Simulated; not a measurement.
# Antifluorite Li₂Se

Level of theory: BLYP (PAW).

Run with plane-wave cutoff 520 eV, 10×10×10 k mesh, Fermi–Dirac smearing 0.01 eV, scalar-relativistic PAW data made under PBE.

Cell (relaxed at this level):

```
CELL_PARAMETERS angstrom
      0.00000     3.03723     3.03723
      3.03723     0.00000     3.03723
      3.03723     3.03723     0.00000
ATOMIC_POSITIONS crystal
  Li 0.25000 0.25000 0.25000
  Li 0.75000 0.75000 0.75000
  Se 0.00000 0.00000 0.00000
```

For antifluorite Li₂Se, the bulk modulus comes out as 31.4 GPa, the band gap is 3.25 eV (indirect) and the smallest direct gap on the k points sampled is 3.45 eV. The pressure derivative B′ of the bulk modulus is 3.9.

Spin–orbit coupling is not included.
